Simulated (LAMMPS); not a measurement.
LAMMPS 22 Jul 2025, classical MD, AIREBO (CH.airebo): C (diamond), 21952 atoms.

```text
units metal
atom_style atomic
read_data unit.data
replicate 14 14 14
pair_style airebo 3.0
pair_coeff * * CH.airebo C
velocity all create 1600 4928 dist gaussian loop geom
fix 1 all nve
fix 2 all langevin 800 800 0.02 9876 zero yes
timestep 0.0005
thermo 100
run 300
reset_timestep 0
write_restart start.rst
```

```text
read_restart start.rst
pair_style airebo 3.0
pair_coeff * * CH.airebo C
neighbor 2.0 bin
neigh_modify every 1 delay 0 check yes
fix 1 all nve
timestep 0.00025
thermo_style custom step temp pe etotal press
thermo_modify format float %.10g
thermo 10
group probe id 1:48
dump probe probe custom 1000000 forces.txt id fx fy fz
dump_modify probe sort id format float %.8g
run 800
```

```bash
# ahead of the timed run: OMP_NUM_THREADS=1 mpirun -np 48 lmp -in in.warm -log none -nocite
OMP_NUM_THREADS=1 mpirun -np 48 lmp -in in.lmp -log log.lammps -nocite
```

Machine: one whole node, Arm Neoverse V2, 96 cores on 1 socket, no SMT, 1 L3 cache group; 94 cores' worth of CPU time may be used.

On 48 ranks this takes 12 s. Each time is the median wall time of two to five repeats, run one at a time on the otherwise empty machine; start-up is included. Processes are pinned to neighbouring cores unless said otherwise. Build: PyPI wheel: MPICH, OPENMP and OPT packages. Other compilers and libraries give other times. Scratch files lie in a memory file system. A preparatory run goes ahead and isn't timed.

**Question.** Speed this job up; the result has to stay within 1.0 meV/atom in energy, 10 meV/Å in forces on 48 atoms, 0.20 meV an atom in drift of the total energy. Keep to 48 cores and to about 0.2 ps of simulated time. Energy and forces are compared at step 0.

**Answer.** This is not unique; one that fits is going from steps = 800, timestep = 0.25 fs to steps = 133, timestep = 1.5 fs, the fastest of the measured ones that keep the result.

```diff
-timestep 0.00025
+timestep 0.0015
-run 800
+run 133
```

Time: 12 s to 2.2 s (5.3× as fast). The largest move is in pair forces (Pair): 11 s to 1.8 s. The steps go from 800 to 133. Energy and forces on 48 atoms are equal as printed, but they are read at step 0 from the same restart, so they don't test the timestep. Only the drift of the total energy does: it differs by 0.11 meV an atom. Others tried: steps = 200, timestep = 1 fs (3.2 s); steps = 400, timestep = 0.5 fs (6.0 s).
